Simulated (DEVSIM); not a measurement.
System: Cr/ZrO2/SiO2/p-Si capacitor, at 400 K.

```
layer (left to right)  material  thickness (nm)  Na (cm⁻³)
---------------------  --------  --------------  ---------
1                          ZrO2            5.60          -
2                          SiO2           0.670          -
3                            Si            3600     2.6e16
```

Metal gate on the left, work function 4.5 eV. Fixed charge at the semiconductor interface -1.6e10 cm⁻² (in units of +e); no interface traps.

This is a model device: material constants are rounded textbook-type values typed into the input, and sizes, dopings and lifetimes were drawn at random. Values at 300 K; Nc and Nv go as T^1.5, mobilities as T to minus their exponent, the gap by Varshni's rule with the affinity fixed.

```
parameter         ZrO2  SiO2        Si
----------------  ----  ----  --------
gap (eV)           5.7     9     1.124
affinity (eV)      2.6   0.9      4.05
permittivity        25   3.9      11.7
Nc (cm⁻³)            -     -   2.86e19
Nv (cm⁻³)            -     -    3.1e19
Varshni α (eV/K)     -     -  0.000473
Varshni β (K)        -     -       636
```

DEVSIM, 1D Poisson equation in equilibrium, Boltzmann statistics, complete ionisation; no quantum confinement or tunnelling. Metal contacts follow the ideal Schottky-Mott rule: no Fermi-level pinning, no interface dipoles.

The interface trap density was swept, all else fixed.

| interface trap density (cm^-2 eV^-1) | minimum of the low-frequency capacitance (μF/cm²) | threshold voltage (band bending 2φF) (V) | flat-band voltage (V) |
|---|---|---|---|
| 0 | 0.0709 | 0.23 | -0.39 |
| 1e10 | 0.0724 | 0.23 | -0.39 |
| 1e11 | 0.0858 | 0.23 | -0.39 |
| 3e11 | 0.115 | 0.23 | -0.40 |
| 1e12 | 0.211 | 0.23 | -0.42 |
| 2e12 | 0.335 | 0.24 | -0.46 |

From the first row to the last the minimum of the low-frequency capacitance goes from 0.0709 to 0.335. From the first row to the last the threshold voltage (band bending 2φF) goes from 0.23 to 0.24.
